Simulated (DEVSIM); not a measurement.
Structure: Cr/ZrO2/SiO2/p-Si capacitor, at 400 K.

Layer 1 from the left is ZrO2, thickness (nm) 5.60. Layer 2 from the left is SiO2, thickness (nm) 0.670. Layer 3 from the left is Si, thickness (nm) 3600, Na (cm⁻³) 2.6e16.

Metal gate on the left, work function 4.5 eV. Fixed charge at the semiconductor interface -1.6e10 cm⁻² (in units of +e); interface traps 1e11 cm⁻² eV⁻¹, uniform in energy, neutral level at 0.7 of the gap above the valence band.

Constants are typed, rounded textbook-type inputs, not results; the design itself was drawn at random and stands for no fabricated device. Values at 300 K; Nc and Nv go as T^1.5, mobilities as T to minus their exponent, the gap by Varshni's rule with the affinity fixed.

ZrO2: gap (eV) 5.7, affinity (eV) 2.6, permittivity 25. SiO2: gap (eV) 9, affinity (eV) 0.9, permittivity 3.9. Si: gap (eV) 1.124, affinity (eV) 4.05, permittivity 11.7, Nc (cm⁻³) 2.86e19, Nv (cm⁻³) 3.1e19, Varshni α (eV/K) 0.000473, Varshni β (K) 636.

DEVSIM, 1D Poisson equation in equilibrium, Boltzmann statistics, complete ionisation; no quantum confinement or tunnelling. Metal contacts follow the ideal Schottky-Mott rule: no Fermi-level pinning, no interface dipoles.

Question: What does the simulation give for the threshold voltage (band bending 2φF)?

Answer: threshold voltage (band bending 2φF) 0.23 V.
